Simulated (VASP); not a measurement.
Na2S: band gap against strain

Na2S (antifluorite, Fm-3m, 22.875 Å³/atom and stress up to 0.05 GPa in the relaxed cell, cube axes along x, y and z) under an equal strain ε along all three axes. PBEsol in VASP (plane waves, PAW), 480 eV, 8×8×8 Γ-centred mesh, Gaussian smearing 0.05 eV; ions are relaxed, or left where forces stay under 0.02 eV/Å, within the symmetry of each cell. Gaps are the smallest on the run's k-mesh, which can miss an edge that lies off it, without spin-orbit coupling; in all rows the valence edge lies at Γ and the conduction edge at Γ.

Here s stands for strain and Eg for gap.

| strain (%) | gap (eV) |
|---|---|
| -3.00 | ? |
| -1.50 | 2.576 |
| -1.00 | 2.526 |
| -0.50 | 2.475 |
| 0.00 | 2.427 |
| 0.50 | 2.379 |
| 1.00 | 2.333 |
| 1.50 | 2.288 |

Problem. Fit Eg against s with a straight line, and predict the withheld value at s = -3.00.

Solution. Means: s 0, Eg 2.4291. About the means, the sum of products is -0.67300 and the sum of squares of s is 7.0000; the slope is their ratio. Least squares gives Eg = 2.4291 - 0.09614·s. Residuals (row less fit): 0.0027, 0.0008, -0.0022, -0.0021, -0.0020, 0.0000, 0.0031; standard error 0.0025 (degrees of freedom: 5). Over these rows the gap moves by -9.61 ± 0.09 eV per unit strain, or -3.2 eV per unit of ln V. At the withheld row, Eg = 2.4291 - 0.09614 × (-3.0) = 2.7175 eV. The calculation gives 2.736 eV, 0.0185 eV above the prediction (4.1 % of the range of Eg in the table with the withheld value included). The row lies outside the fitted rows, so this is an extrapolation. From the scatter of the fitted rows alone, a prediction at this place has a standard error of 0.0039 eV, so the miss is 4.7 times that.

A polynomial of degree 2 through the 12 other runs of the series gives 2.735 there, so most of the miss is curvature that the fit leaves out. Other structures, which can take over under pressure, weren't tried. Rows are the converged runs of the series near zero and its far end, less any whose ions stayed unrelaxed beside relaxed ones; series whose fitted rows scatter by over a few per cent of the range, as at a crossing or softening among them, aren't shown in this form. Most that stay on the fit to the last digits aren't either.
